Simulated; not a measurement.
**Report: zincblende AlP (F-43m), uniaxial stress along [001]**

Cell and atoms are relaxed with PBEsol to each stress (compression positive); bands and masses by PBEsol with spin-orbit coupling, rigid bands (plane waves, PAW). Strains are changes of length against the unloaded cell.

```yaml
crystal:
  lattice:
    - [0.00000, 2.73533, 2.73533]
    - [2.73533, 0.00000, 2.73533]
    - [2.73533, 2.73533, 0.00000]
  atoms:
    - { symbol: Al, position: [0.00000, 0.00000, 0.00000] }
    - { symbol: P, position: [0.75000, 0.75000, 0.75000] }
```

```json
[
 {"stress (GPa)": "-2.00", "strain [001] (%)": "2.28", "strain [100] (%)": "-0.76", "gap (eV)": "1.348", "mₑ* [001]": "0.27", "mₑ* [100]": "0.39", "mₕ* [001]": "0.71", "mₕ* [100]": "0.52"},
 {"stress (GPa)": "-1.00", "strain [001] (%)": "1.17", "strain [100] (%)": "-0.40", "gap (eV)": "1.389", "mₑ* [001]": "0.27", "mₑ* [100]": "0.39", "mₕ* [001]": "0.74", "mₕ* [100]": "0.59"},
 {"stress (GPa)": "0", "strain [001] (%)": "0", "strain [100] (%)": "0", "gap (eV)": "1.433", "mₑ* [001]": "0.33", "mₑ* [100]": "0.33", "mₕ* [001]": "0.68", "mₕ* [100]": "0.68"},
 {"stress (GPa)": "1.00", "strain [001] (%)": "-1.25", "strain [100] (%)": "0.43", "gap (eV)": "1.328", "mₑ* [001]": "0.69", "mₑ* [100]": "0.27", "mₕ* [001]": "0.60", "mₕ* [100]": "0.67"},
 {"stress (GPa)": "2.00", "strain [001] (%)": "-2.60", "strain [100] (%)": "0.91", "gap (eV)": "1.209", "mₑ* [001]": "0.77", "mₑ* [100]": "0.27", "mₕ* [001]": "0.48", "mₕ* [100]": "0.64"}
]
```

[001] is the direction of the load; [010] strains as [100]. Masses are conductivity masses at 300 K in electron masses.

Q: From the two loads next to zero, find the Young modulus and the ratio of transverse to axial strain.

A: Between -1.00 and 1.00 GPa the strain along [001] changes by -2.42 % and that along [100] by 0.83 %. The modulus is 2.00/0.0242 = 83 GPa and the ratio of the strains 0.34 (PBEsol, atoms relaxed). Along [001] C₁₁ = E(1 − ν)/((1 + ν)(1 − 2ν)) and C₁₂ = C₁₁ν/(1 − ν), which gives C₁₁ ≈ 129 GPa and C₁₂ ≈ 67 GPa.

Q: How fast does the gap move on either side of zero load?

A: Under tension, (1.389 − 1.433) eV over -1.00 GPa = 44 meV/GPa, or about -3.8 eV per unit strain; under compression, (1.328 − 1.433) eV over 1.00 GPa = -105 meV/GPa, or about 8.4 eV per unit strain. The two slopes part by 149 meV/GPa; gaps are resolved to about 0.01 eV, which allows 20 meV/GPa, so they differ, even in sign: the gap has a turning point near zero load.

Q: Take the carrier density and the relaxation time as fixed, so that ρ ∝ m*. What gauge factor (Δρ/ρ)/ε follows for current along [001] at the loads next to zero?

A: electrons at -1.00 GPa: (0.27/0.33 − 1)/0.0117 ≈ -16; electrons at 1.00 GPa: (0.69/0.33 − 1)/-0.0125 ≈ -87; holes at 1.00 GPa: (0.60/0.68 − 1)/-0.0125 ≈ 9.4. These are means over a finite load; the small-strain gauge factor differs, most where the load has already emptied the upper valleys or bands. Holes at -1.00 GPa, whose mass moves less than in these three cases, aren't resolved and aren't listed. The change of shape, which adds a term of order 1 to 2, and that of the scattering between valleys or bands are left out.

Masses are those of dilute carriers in rigid bands with one relaxation time, without polarons. Third decimals of gaps are kept for the arithmetic. Every relaxation keeps the zincblende phase (space group I-4m2 under this load), so a transition, a distortion that breaks the symmetry or fracture can't show.
